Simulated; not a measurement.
## Response to strain in Te

The parent structure is Te (space group P3_121, No. 152; made of chains).

```
Te
1.0
    4.52111     0.00000     0.00000
   -2.26056     3.91540     0.00000
    0.00000     0.00000     5.95492
Te
3
Direct
  0.26812   0.00000   0.33333
  0.00000   0.26812   0.66667
  0.73188   0.73188   0.00000
```

Cartesian axes are those of the cell as printed.

Strains are applied to the cell and any free atomic positions relax; under biaxial strain the out-of-plane vector relaxes too.

Levels (PAW, earlier PAW set): PBE (420 eV, no spin-orbit coupling); r2SCAN (500 eV, without spin-orbit coupling).

The base cell above is that of PBE; each level relaxes its own structures.

Notes on the quantities. pressure: mean of the normal stresses, compression positive.

```csv
case,"pressure, PBE","pressure, r2SCAN"
"biaxial strain −2.56 %, plane normal [001], relaxed out of plane",0.5 GPa,0.3 GPa
"biaxial strain −2.35 %, plane normal [001], relaxed out of plane",0.43 GPa,0.30 GPa
"biaxial strain +0.17 %, plane normal [001], relaxed out of plane",-0.02 GPa,-0.02 GPa
"biaxial strain +3.84 %, plane normal [001], relaxed out of plane",-0.42 GPa,-0.32 GPa
isotropic strain +2.82 %,-1.41 GPa,-1.30 GPa
isotropic strain +3.00 %,-1.47 GPa,-1.36 GPa
uniaxial strain ε_xx = −0.35 %,0.07 GPa,0.05 GPa
uniaxial strain ε_xx = +1.08 %,-0.18 GPa,-0.14 GPa
uniaxial strain ε_xx = +4.48 %,-0.58 GPa,-0.49 GPa
uniaxial strain ε_zz = −0.79 %,0.28 GPa,0.25 GPa
tensor shear ε_xz = −3.55 %,0.4 GPa,0.3 GPa
tensor shear ε_xy = +1.16 %,0.03 GPa,0.01 GPa
```

The two levels differ by no more than 0.2 GPa. Near ties aside, they put the cases in the same order.

Whether these cells are dynamically stable was not tested. No dispersion term is included, though the crystal is made of layers, chains or molecules, so its spacings can come out too wide.
